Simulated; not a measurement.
The reference is an 18-atom supercell of ZrO₂ in the fluorite structure (space group Fm-3m, No. 225; a = 5.1159 Å) at its relaxed geometry.

Computed with PBE, without spin-orbit coupling.

For the base:

```
Property               Result
--------------------  -------
Gap of the supercell  3.32 eV
Pressure              0.0 GPa
```

It is then changed as follows: a neutral Al on a Zr site, atoms relaxed at fixed cell, starting from a slightly rattled geometry.

Tabulated Pauling electronegativity and covalent radius: Zr 1.33, 1.75 Å; Al 1.61, 1.21 Å.

Task: How does this affect the gap of the supercell, total moment of the cell, largest displacement of a host atom from its site in the perfect cell and pressure?

Result: The gap of the supercell drops by 2.95 eV (3.32 eV → 0.37 eV); the total moment of the cell amounts to 1.0 μB; the largest displacement of a host atom from its site in the perfect cell is 0.80 Å; the pressure goes from zero to 4.4 GPa.

The magnetic state is the one reached from the starting moments; the real material's order can differ, and small cells can't hold many antiferromagnetic ones. In so small a cell the defect repeats every few ångströms: this is an ordered compound, not a dilute defect. Starting moments died away, wholly or in part, for Al on a Zr site; another magnetic solution may exist. The defect cell is spin-polarised and ends with 1.0 μB. This is not the structure that ZrO2 has at room temperature and ambient pressure.
